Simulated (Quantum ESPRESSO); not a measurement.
Worked example: dielectric-response calculation of BeO (P6_3mc, 4 atoms in the cell) in Quantum ESPRESSO.

Method of the run: PBE, PseudoDojo standard norm-conserving (PBE) pseudopotentials (plane waves; Quantum ESPRESSO 7.5).

```
BeO
1.0
    2.69190     0.00000     0.00000
   -1.34595     2.33125     0.00000
    0.00000     0.00000     4.36686
Be O
2 2
Direct
  0.66667   0.33333   0.50000
  0.33333   0.66667   0.00000
  0.66667   0.33333   0.87800
  0.33333   0.66667   0.37800
```

Reference input (self-consistent single point, DFT, PBE, plane waves, PseudoDojo standard norm-conserving (PBE) pseudopotentials): ecutwfc = 90 Ry; occupations = smearing; smearing = fermi-dirac; degauss = 0.0036749 Ry; potentials = {Be: Be.upf, O: O.upf}; K_POINTS = automatic 8 8 5 0 0 0; conv_thr = 1e-09 Ry. This run's input differs from it in these lines:

```diff
@@ -13,6 +13,5 @@
     ntyp = 2
-    ecutwfc = 90
-    occupations = 'smearing'
-    smearing = 'fermi-dirac'
-    degauss = 0.0036749
+    ecutwfc = 117
+    occupations = 'fixed'
+    nbnd = 18
 /
```

Step 2 (ph.x):

```fortran
phonons at the zone centre
&INPUTPH
    outdir = './out'
    tr2_ph = 1.0d-14
    trans = .false.
    epsil = .true.
    zeu = .true.
/
0.0 0.0 0.0
```

The program printed (abridged):

Output of step 1:

```
     Self-consistent Calculation

     iteration #  1     ecut=   117.00 Ry     beta= 0.70

     total energy              =    -122.26550691 Ry
     estimated scf accuracy    <       0.53191709 Ry

     iteration #  2     ecut=   117.00 Ry     beta= 0.70

     total energy              =    -122.40161781 Ry
     estimated scf accuracy    <       0.27985599 Ry

     iteration #  3     ecut=   117.00 Ry     beta= 0.70

     total energy              =    -122.45815423 Ry
     estimated scf accuracy    <       0.00262161 Ry

   [... 3 blocks of this kind left out ...]

     iteration #  7     ecut=   117.00 Ry     beta= 0.70

     total energy              =    -122.45864477 Ry
     estimated scf accuracy    <          5.1E-09 Ry

     iteration #  8     ecut=   117.00 Ry     beta= 0.70
     End of self-consistent calculation

     highest occupied, lowest unoccupied level (ev):     6.3758   14.1230

!    total energy              =    -122.45864477 Ry
     estimated scf accuracy    <          3.6E-10 Ry

     convergence has been achieved in   8 iterations

     Forces acting on atoms (cartesian axes, Ry/au):

     atom    1 type  1   force =     0.00000000    0.00000000    0.00026198
     atom    2 type  1   force =     0.00000000    0.00000000    0.00026198
     atom    3 type  2   force =     0.00000000    0.00000000   -0.00026198
     atom    4 type  2   force =     0.00000000    0.00000000   -0.00026198

     Total force =     0.000524     Total SCF correction =     0.000002

          total   stress  (Ry/bohr**3)                   (kbar)     P=       47.72
   0.00031630   0.00000000  -0.00000000           46.53        0.00       -0.00
   0.00000000   0.00031630  -0.00000000            0.00       46.53       -0.00
  -0.00000000  -0.00000000   0.00034053           -0.00       -0.00       50.09

   JOB DONE.
```

Output of step 2:

```
     Reading xml data from directory:

     ./out/pwscf.save/

     G-vector sticks info
     --------------------
     sticks:   dense  smooth     PW     G-vecs:    dense   smooth      PW
     Sum         847     847    241                31707    31707    4927

     Reading collected, re-writing distributed wavefunctions in ./out/

     Number and degeneracy of irreps per q-point
       N         xq(1)         xq(2)         xq(3)   N irreps
       1   0.000000000   0.000000000   0.000000000       8
        1   1   1   1   2   2   2   2

     Calculation of q =    0.0000000   0.0000000   0.0000000

     phonons at the zone centre

     bravais-lattice index     =            4
     lattice parameter (alat)  =       5.0870  a.u.
     unit-cell volume          =     184.9330 (a.u.)^3
     number of atoms/cell      =            4
     number of atomic types    =            2
     kinetic-energy cut-off    =     117.0000  Ry
     charge density cut-off    =     468.0000  Ry
     convergence threshold     =      1.0E-14
     beta                      =       0.7000
     number of iterations used =            4
     Exchange-correlation= PBE
   [... lines left out ...]

     ./O.upf
     Pseudo is Norm-conserving + core correction, Zval =  6.0
     Using radial grid of  936 points,  5 beta functions with:

     Mode symmetry, C_6v (6mm)  point group:

     Electric field:
     Dielectric constant
     Born effective charges as d Force / d E

     Atomic displacements:
     There are    8 irreducible representations

     Representation     1      1 modes -  To be done

     Representation     2      1 modes -  To be done

     Representation     3      1 modes -  To be done

     Representation     4      1 modes -  To be done

     Representation     5      2 modes -  To be done

     Representation     6      2 modes -  To be done

     Representation     7      2 modes -  To be done

     Representation     8      2 modes -  To be done
     Electric Fields Calculation

      iter #   1   av.it.:   7.2
      thresh= 1.000E-02 alpha_mix =  0.700 |ddv_scf|^2 =  1.816E-08

      iter #   2   av.it.:  13.4
      thresh= 1.348E-05 alpha_mix =  0.700 |ddv_scf|^2 =  1.010E-09

   [... 3 blocks of this kind left out ...]

      iter #   6   av.it.:  14.0
      thresh= 3.465E-08 alpha_mix =  0.700 |ddv_scf|^2 =  2.926E-16

     End of electric fields calculation
          Dielectric constant in cartesian axis

          (       3.057536711       0.000000000       0.000000000 )
          (      -0.000000000       3.057536711      -0.000000000 )
          (       0.000000000       0.000000000       3.119725588 )

          Effective charges (d Force / dE) in cartesian axis without acoustic sum rule applied (asr)

           atom    1  Be    Mean Z*:        1.81319
      Ex  (        1.79323       -0.00000       -0.00000 )
      Ey  (       -0.00000        1.79323        0.00000 )
      Ez  (       -0.00000       -0.00000        1.85313 )
           atom    2  Be    Mean Z*:        1.81319
      Ex  (        1.79323        0.00000        0.00000 )
      Ey  (       -0.00000        1.79323        0.00000 )
      Ez  (       -0.00000        0.00000        1.85313 )
           atom    3  O     Mean Z*:       -1.81326
      Ex  (       -1.79311        0.00000       -0.00000 )
      Ey  (        0.00000       -1.79311       -0.00000 )
      Ez  (        0.00000        0.00000       -1.85356 )
           atom    4  O     Mean Z*:       -1.81326
      Ex  (       -1.79311        0.00000       -0.00000 )
      Ey  (       -0.00000       -1.79311       -0.00000 )
      Ez  (       -0.00000       -0.00000       -1.85356 )

   [... lines left out ...]
      E*x (        1.79317       -0.00000        0.00000 )
      E*y (       -0.00000        1.79317        0.00000 )
      E*z (        0.00000       -0.00000        1.85334 )
           atom    2  Be    Mean Z*:        1.81323
      E*x (        1.79317       -0.00000        0.00000 )
      E*y (       -0.00000        1.79317        0.00000 )
      E*z (        0.00000        0.00000        1.85334 )
           atom    3  O     Mean Z*:       -1.81323
      E*x (       -1.79317        0.00000       -0.00000 )
      E*y (        0.00000       -1.79317        0.00000 )
      E*z (        0.00000        0.00000       -1.85334 )
           atom    4  O     Mean Z*:       -1.81323
      E*x (       -1.79317       -0.00000       -0.00000 )
      E*y (       -0.00000       -1.79317       -0.00000 )
      E*z (       -0.00000       -0.00000       -1.85334 )
   JOB DONE.
```

The run converged in 8 iterations. 

Summary of the result:
Free energy E − TS: -1666.1347 eV
Top of the valence band (on the code's own zero): 6.38 eV
Gap on the k-point mesh: 7.75 eV
Pressure: 4.77 GPa
Largest force (vector length): 0.007 eV/Å
ε∞ at this k-point mesh, which may be far from converged in small-gap cells (xx, yy, zz): 3.06, 3.06, 3.12
Born charges at this mesh (mean of the diagonal, e): Be 1.81, Be 1.81, O -1.81, O -1.81

The starting cell has typed, rounded lattice constants, without a prior relaxation at this level. Its lattice was rescaled by up to half a per cent.
